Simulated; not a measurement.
GaAs: As → Ir

Consider GaAs in the zinc blende structure (space group F-43m, No. 216; a = 5.746 Å).

It is then changed as follows: full substitution As → Ir, then cell and atoms are relaxed.

The values are results of PBE (PAW; 420 eV plane waves; no spin-orbit coupling), not measurements. Settings: 14×14×14 k-points, 0.05 eV Fermi–Dirac smearing, for the changed cell.

The volume per atom drops by 1.85 Å³ to 21.86 Å³ and the density grows by 4.88 g/cm³, from 5.07 g/cm³ to 9.95 g/cm³. The lattice parameter a shrinks by 0.1532 Å (5.746 Å → 5.592 Å) and the space group remains F-43m (No. 216). The shortest interatomic distance falls by 0.066 Å to 2.422 Å and the band gap changes from 0.16 eV to zero.

Spin-orbit coupling, missing from the scalar runs, can matter with Ir. Stability against distortions was not tested. As relaxed here, GaIr is a hypothetical phase, not in the database extracts checked. All final runs are without spin polarisation. A zero or small gap of GaAs can be the functional's error rather than a property of the material.
